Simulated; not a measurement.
Base system: Pb in the fcc (Cu type) structure (space group Fm-3m, No. 225; a = 5.034 Å). Axes: x, y, z lie along the cube axes.

(Cell as relaxed with PBE.)

Levels (PAW, earlier PAW set): PBE (420 eV, without spin-orbit coupling); r2SCAN (500 eV, spin-orbit coupling left out).

Each level relaxes its own structure.

```json
[
 {"base": "volume per atom", "PBE": "31.89 Å³", "r2SCAN": "31.09 Å³"},
 {"base": "lattice parameter a", "PBE": "5.034 Å", "r2SCAN": "4.991 Å"},
 {"base": "band gap", "PBE": "zero", "r2SCAN": "zero"}
]
```

The change: a free-standing slab of 3 layers (3 atoms, 1 a layer) is cut normal to [111], with 15 Å of vacuum and the in-plane cell held at bulk.

```json
[
 {"quantity": "excess energy per area of both faces (slab less bulk energy over the cell's area: twice a surface energy) (uncertain by up to 0.04 J/m²)", "PBE": "0.65 J/m²", "r2SCAN": "(withheld)"},
 {"quantity": "shortest interatomic distance", "PBE": "3.457 Å", "r2SCAN": "(withheld)"},
 {"quantity": "band gap", "PBE": "zero", "r2SCAN": "(withheld)"}
]
```

Given the PBE results, estimate those of r2SCAN.


- excess energy per area of both faces (slab less bulk energy over the cell's area: twice a surface energy) (uncertain by up to 0.04 J/m²), r2SCAN: 0.74 J/m²
- shortest interatomic distance, r2SCAN: 3.406 Å
- band gap, r2SCAN: zero

PBE's excess energy per area of both faces lies 0.082 J/m² below r2SCAN's; PBE's shortest interatomic distance lies 0.0516 Å above r2SCAN's (1.5 %); the two agree on the band gap. Neither level is exact; r2SCAN is the comparison here, not a measurement.

Slab and bulk use different k-meshes, which limits the precision of the excess energy. No phonon test of stability was made.
